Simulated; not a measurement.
Base system: BAsO4 (space group I-4, No. 82; a = 4.511 Å, c = 6.799 Å). Axes: x, y, z lie along a, b, c of the conventional cell.

The change: uniaxial stress, 1 GPa compression along x, with the cell and atoms free to relax against it.

Levels (PAW): PBEsol (420 eV, no SOC); r2SCAN (500 eV, scalar-relativistic without spin-orbit coupling); HSE06 (420 eV, no SOC).

At the geometry relaxed with PBEsol, these levels gave the following band gaps, in shuffled order: (a) 4.60 eV, (b) 6.66 eV, (c) 5.32 eV.

Problem. Match each gap to its level.

Solution. (a) PBEsol; (b) HSE06; (c) r2SCAN.

Single points use the geometry relaxed with PBEsol. HSE06 gaps are upper bounds (no full band path). Load acts through the strain it causes; cell and atoms are relaxed under it. Beyond what the load breaks, stability against distortions was not tested.
